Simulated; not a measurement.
Consider CuCl (space group P3_121, No. 152; a = 3.976 Å, c = 8.974 Å; a hypothetical phase, not in the database extracts checked; made of chains).

All numbers come from Kohn–Sham DFT with the PBEsol functional, run with PAW and 420 eV plane waves, without spin-orbit coupling.

Before the change:

| Item | Value |
|---|---|
| Hole mass | 1.1 mₑ along c, 3.0 mₑ across (at H) |
| Smallest direct gap | 2.32 eV |
| Density | 4.01 g/cm³ |

Now apply this change: a hydrostatic pressure of 0.7 GPa, under which the chains collapse into another structure (space group P6_422, No. 181), with four Cl around each Cu instead of two.

### Question
Predict the new hole mass.

### Answer
The hole mass changes from 1.1 mₑ along c, 3.0 mₑ across (at H) to 1.2 mₑ along k, 0.56 mₑ across (at A).

### Question
Estimate the effect on the smallest direct gap.

### Answer
The smallest direct gap shrinks by 1.67 eV (2.32 eV → 0.65 eV).

### Question
What happens to the density?

### Answer
The density rises by 0.93 g/cm³, from 4.01 g/cm³ to 4.94 g/cm³.

Load acts through the strain it causes; cell and atoms are relaxed under it. Masses are band curvatures over ±0.01 Å⁻¹ around the edge. Along k means along the line from Γ to the band edge. Stability against distortions was not tested. No Hubbard U is applied. All final runs are without spin polarisation. Along this pressure series the structure jumps between 0 GPa and pressure 0.3 GPa; cells beyond that are another form of it. That form is lower in energy than the chains even without the pressure term, so the changes above are mostly those of a change of structure, not of compressing the chains. No dispersion term is included in the PBEsol runs.
